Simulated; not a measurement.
Consider the formation energy of AgC16 (Cm) from the elements. Reaction: Ag (fcc) + 16 C (graphite) → AgC16 (Cm). The sign is products less reactants. The value is per atom of the solid.

AgC16 (Cm), 17 atoms in the cell; this is a structure built by hand that this text hasn't matched to a measured one, k-point mesh 8×8×4 on the run's own vectors.
```yaml
crystal:
  lattice:
    - [-4.26707, 2.46362, -0.00043]
    - [-4.26707, -2.46362, -0.00043]
    - [-1.42154, 0.00000, 9.51413]
  atoms:
    - { symbol: C, position: [0.00406, 0.00406, 0.96962] }
    - { symbol: C, position: [0.17069, 0.17069, 0.96903] }
    - { symbol: C, position: [0.89714, 0.89714, 0.61262] }
    - { symbol: C, position: [0.06357, 0.06357, 0.61324] }
    - { symbol: C, position: [0.00406, 0.50366, 0.96959] }
    - { symbol: C, position: [0.17086, 0.67045, 0.96962] }
    - { symbol: C, position: [0.89713, 0.39674, 0.61258] }
    - { symbol: C, position: [0.06394, 0.56352, 0.61263] }
    - { symbol: C, position: [0.50366, 0.00406, 0.96959] }
    - { symbol: C, position: [0.67045, 0.17086, 0.96962] }
    - { symbol: C, position: [0.39674, 0.89713, 0.61258] }
    - { symbol: C, position: [0.56352, 0.06394, 0.61263] }
    - { symbol: C, position: [0.50403, 0.50403, 0.96897] }
    - { symbol: C, position: [0.67046, 0.67046, 0.96958] }
    - { symbol: C, position: [0.39691, 0.39691, 0.61319] }
    - { symbol: C, position: [0.56354, 0.56354, 0.61259] }
    - { symbol: Ag, position: [0.78595, 0.78595, 0.29114] }
```

Ag (fcc, Fm-3m), 1 atom in the cell, k-point mesh 26×26×26 on the run's own vectors. Conventional cell: a = b = c = 4.0728 Å, α = β = γ = 90.00°.

C (graphite, P6₃/mmc), 4 atoms in the cell, k-point mesh 18×18×6 on the run's own vectors. Conventional cell: a = 2.4650 Å, b = 2.4650 Å, c = 6.7419 Å, α = 90.00°, β = 90.00°, γ = 120.00°.

Plane-wave PAW calculations with the program, its default PAW set, cutoff 420 eV, 500 eV for r2SCAN. The structures are at rest with PBE+D3(BJ); other levels are single points on them. Neutral cells; Fermi-Dirac smearing of at most 0.10 eV in the solids, energies taken to zero width. The lattices are those relaxed with PBE+D3(BJ), so at other levels the solids can be strained, which adds to the spread. Larger cells are relaxed on a coarser mesh till forces fall under 0.03 eV/Å, which some starts already meet. A dispersion term (D3(BJ), or D4 for r2SCAN) was computed beside these levels and is taken off wherever the name lacks it. No zero-point or thermal terms. No structure search was made; lower ones may exist.

### Question
Predict the value from r2SCAN.

### Answer
0.15 eV/atom, for Ag (fcc) + 16 C (graphite) → AgC16 (Cm).

### Question
How does the value move with the functional?

### Answer
| Level | value (eV/atom) | less r2SCAN |
|---|---|---|
| PBE | 0.13 | -0.02 |
| r2SCAN+D4 | 0.16 | 0.01 |

The levels shown span 0.03 eV/atom, from PBE (0.13) to r2SCAN+D4 (0.16).
